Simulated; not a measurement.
Results of r²SCAN (PAW) for CsCl-type CoAl.

Numerical settings: plane-wave cutoff 600 eV, 22×22×22 k mesh, Fermi–Dirac smearing of 0.043 eV (width chosen automatically by the program), no spin polarisation, scalar-relativistic PAW data made under PBE.

Computed at the level's own relaxed cell.

Elastic tensor (GPa, Voigt notation, ions relaxed):

```
  347.0   123.8   123.8     0.0     0.0     0.0
  123.8   347.0   123.8     0.0     0.0     0.0
  123.8   123.8   347.0     0.0     0.0     0.0
    0.0     0.0     0.0   164.3     0.0     0.0
    0.0     0.0     0.0     0.0   164.3     0.0
    0.0     0.0     0.0     0.0     0.0   164.3
```

Worked from these constants: the tetragonal shear constant is C′ = (C11 − C12)/2 = 111.6 GPa against C44 = 164.3 GPa, so the tetragonal shear is the softer. The Zener ratio C44/C′ is 1.47 (1 for an isotropic solid), and the Cauchy pressure C12 − C44 is -40.5 GPa. With C11 + 2C12 = 594.6 GPa all three Born conditions hold; they don't test modes at the zone boundary.

Computed values are for the static lattice.

The program is an electronic-structure code.
